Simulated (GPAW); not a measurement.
GPAW 25.7.0, DFT, PBE, plane waves, PAW datasets of gpaw-data 1.0.1: ScCl3 (from the phase in space group 148, mp-23309) (Cl6Sc2), 8 atoms. Basis and mesh were picked for this test and aren't claimed converged.

```
Item                                                                         Value
-------------------------------------------  -------------------------------------
cell                                         7.12, 7.12, 7.12 Å; 53.5, 53.5, 53.5°
task                                                                           scf
mode.name                                                                       pw
mode.ecut                                                                   350 eV
xc                                                                             PBE
k mesh                                                                       4×4×4
kpts.gamma                                                                    true
occupations.name                                                       fermi-dirac
occupations.width                                                         0.001 eV
convergence.density (electrons an electron)                                  1e-05
maxiter                                                                        150
parallel.kpt                                                                     2
parallel.band                                                                    1
parallel.domain                                                                  1
parallel.sl_auto                                                             false
parallel.augment_grids                                                        true
eigensolver.name                                                     dav (default)
eigensolver.niter                                                      2 (default)
mixer.method                                                    separate (default)
convergence.eigenstates (eV² an electron)                          4e-08 (default)
convergence.energy (eV an electron)                               0.0005 (default)
k-points after symmetry                                                         36
bands                                                                           43
electrons                                                                       64
plane waves                                                                   3230
coarse grid                                                               32*32*32
symmetry operations                                                              2
```

Settings of this run: mixer.beta = 0.1, mixer.nmaxold = 1, mixer.weight = 50, mixer.backend = pulay; 2 ranks.

```tsv
iteration	energy (eV)	log10 change of eigenstates	log10 change of density
2	-37.380721	-0.20	-1.25
3	-37.228528	-0.71	-1.32
4	-37.133260	-1.30	-1.40
5	-37.075014	-1.79	-1.47
6	-37.040266	-2.23	-1.52
7	-37.021182	-2.58	-1.58
8	-37.011995	-2.80	-1.63
9	-37.008727	-2.99	-1.68
10	-37.008672	-3.18	-1.73
11	-37.010239	-3.34	-1.78
12	-37.012517	-3.52	-1.83
13	-37.014987	-3.68	-1.87
14	-37.017393	-3.82	-1.92
15	-37.019605	-3.97	-1.96
…	…	…	…
44	-37.032441	-6.54	-3.23
45	-37.032452	-6.63	-3.28
46	-37.032461	-6.72	-3.32
47	-37.032468	-6.81	-3.36
48	-37.032475	-6.90	-3.41
49	-37.032480	-6.99	-3.45
50	-37.032484	-7.09	-3.49
51	-37.032488	-7.18	-3.54
…	…	…	…
79	-37.032505	-9.51	-4.74
80	-37.032505	-9.60	-4.78
81	-37.032505	-9.68	-4.83
82	-37.032505	-9.76	-4.87
83	-37.032505	-9.85	-4.91
84	-37.032505	-9.94	-4.95
85	-37.032505	-10.02	-5.00
86	-37.032505	-10.10	-5.04
```

It converged after 86 SCF iterations.

Task: Which change of one setting makes this cycle converge in far fewer steps?

Result: This is not unique; one that fits is mixer.nmaxold = 10 (21 SCF iterations), all else kept. The change moves the result by: energy under 0.001 meV/atom, forces (largest component) 2.9 meV/Å. Counts are of single runs.
